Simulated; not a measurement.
Defect migration in TiSi2 (Cmcm): Ti vacancy, neutral cell. All values below come from PBE, PAW (plane waves to 420 eV).

72-site cell at the relaxed PBE lattice, a 2×1×2 k-point mesh shifted by half a step along a and c, smearing 0.10 eV, spin-restricted, no finite-size correction. No zero-point or tunnelling terms. Forms of the defect that were not tried may lie lower.

Barriers: single points on a 3×2×4 k-point mesh shifted by half a step at the bands' geometries (they differ from the bands' own by up to 0.08 eV, and are uncertain by about as much).

The step: one Ti atom jumps into the vacancy from a nearby Ti site. Atoms about the jump, Cartesian Å from the middle of the jump, before and after:

```
atom     x0     y0     z0     x1     y1     z1
----  -----  -----  -----  -----  -----  -----
Ti1    1.77   0.00   0.00  -1.77   0.00   0.00
Si2   -0.01   1.94   0.00   0.01   1.94   0.00
Si3   -0.10  -0.51   1.72   0.10  -0.51   1.72
Si4   -0.10  -0.51  -1.72   0.10  -0.51  -1.72
Si5   -0.03  -2.14   0.00   0.03  -2.14   0.00
Si6   -1.77   1.90   1.75  -1.77   1.98   1.79
Si7    1.77   1.98   1.79   1.77   1.90   1.75
Si8   -1.77   1.90  -1.75  -1.77   1.98  -1.79
Si9    1.77   1.98  -1.79   1.77   1.90  -1.75
```

Q: Where do these atoms stand at the saddle point, and how high is it?

A: 
```tsv
atom	x	y	z
Ti1	0.00	0.43	0.00
Si2	0.00	2.70	-0.01
Si3	0.00	-0.93	1.97
Si4	0.00	-0.93	-1.98
Si5	0.00	-2.25	-0.01
Si6	-1.71	1.95	1.73
Si7	1.70	1.95	1.73
Si8	-1.71	1.95	-1.74
Si9	1.70	1.95	-1.74
```
It lies 5.77 eV above the start and 5.77 eV above the end. The saddle point's order was not checked, and it lies on a symmetry element of the cell, where a band can be held.
